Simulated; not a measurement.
NaF: response to strain

Take NaF in the rock salt structure (space group Fm-3m, No. 225) as the base.

```
CELL_PARAMETERS angstrom
      0.00000     2.35059     2.35059
      2.35059     0.00000     2.35059
      2.35059     2.35059     0.00000
ATOMIC_POSITIONS crystal
  Na 0.00000 0.00000 0.00000
  F  0.50000 0.50000 0.50000
```

Cartesian axes are those of the cell as printed.

Strains are applied to the cell and any free atomic positions relax; under biaxial strain the out-of-plane vector relaxes too.

All numbers come from PBE (plane waves to 420 eV, PAW, spin-orbit coupling left out).

```tsv
biaxial strain, plane normal [111], relaxed out of plane (%)	out-of-plane strain (%)
-2.5	1.65
-2.08	1.38
-1.67	1.11
-1.25	0.83
-0.83	?
-0.42	0.27
0	0.00
```

### Question
Fit ε⊥ = −νε + γε² (strains in %) to the rows shown and predict the withheld row.

### Answer
Least squares on the printed values gives ν = 0.67 (the biaxial Poisson response) and γ = -0.002 (largest residual 0.01 %); this predicts 0.55 %, and the run gives 0.55 %, in agreement.

No phonon test of stability was made.

The program is a quantum-chemistry and plane-wave code.
